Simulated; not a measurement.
**Sb-slab (2×2) on WS2 (√7×√7), started at parallel, shifted by (2/3,1/3) (WS2 trigonal-prismatic (1H); layers strained to one cell); the local minimum reached from a spacing of 2.9 Å, and another start can end elsewhere**

All values below come from PBE+D3(BJ) (plane waves to 420 eV, PAW). Scalar-relativistic, without spin–orbit coupling; with elements this heavy it can move edges by tenths of an eV. Its k-point mesh 5×5×1, Fermi–Dirac width 0.05 eV. A dipole correction is on.

- gap between facing atomic planes = 3.18 Å
- step of the vacuum level across the stack (top less bottom) = -0.11 eV
- in-plane strain of Sb-slab against the same thin slab relaxed alone = -1.3 %
- interaction energy of the frozen layers = -24.8 meV/Å²
- interaction energy without the D3 term at this geometry = +4.7 meV/Å²
- work functions of the lower and upper faces = 4.12 and 4.01 eV
- electron and hole barriers of WS2, by shifting the isolated sheet's edges rigidly with the potential inside it = 0.34 and 1.58 eV
- work function of the free Sb-slab face = 4.02 eV
- electron barrier by the Schottky–Mott rule, from the layers frozen as in the stack = 0.25 eV

```xyz
45
Lattice="8.3589 0.0000 0.0000 -4.1794 7.2390 0.0000 0.0000 0.0000 33.0400" Properties=species:S:1:pos:R:3 pbc="T T T"
S      1.7968     0.3413     8.7352
S      1.1966     3.4540     8.7441
S      0.5899     6.5482     8.7441
S      4.1794     2.4130     8.7471
S      3.5766     5.5123     8.7352
S      7.1649     1.3854     8.7352
S     -1.7864     4.4757     8.7441
W      0.6035     1.7235    10.3084
W      0.0000     4.8260    10.3275
W      3.5819     0.6898    10.3227
W      2.9858     3.7921    10.3227
W      2.3850     6.8999    10.3084
W      5.9706     2.7571    10.3227
W     -2.9886     5.8545    10.3084
S      1.7845     0.3323    11.8794
S      1.1968     3.4428    11.9031
S      0.5995     6.5540    11.9031
S      4.1794     2.4130    11.9060
S      3.5749     5.5274    11.8794
S      7.1789     1.3793    11.8794
S     -1.7962     4.4812    11.9031
Sb     2.1094     1.2547    15.0962
Sb     0.0000     4.8260    15.0813
Sb     6.2176     1.1994    15.0962
Sb     4.2114     4.7849    15.0962
Sb     2.0905     3.6477    16.6991
Sb    -0.0248     7.2256    16.6991
Sb    -2.0657     3.6047    16.6991
Sb    -4.1794     7.2390    16.6255
Sb     4.1794     2.4130    18.9750
Sb     2.0919     6.0450    18.9650
Sb     0.0097     2.4048    18.9650
Sb    -2.1016     6.0282    18.9650
Sb     2.0939     1.2000    20.5516
Sb     0.0000     4.8260    20.5321
Sb     6.2727     1.2134    20.5516
Sb     4.1717     4.8256    20.5516
Sb     2.0897     3.6195    22.8430
Sb     0.0000     7.2390    22.8430
Sb    -2.0897     3.6195    22.8430
Sb    -4.1794     7.2390    22.8454
Sb     4.1794     2.4130    24.4374
Sb     2.0897     6.0325    24.4363
Sb     0.0000     2.4130    24.4363
Sb    -2.0897     6.0325    24.4363
```
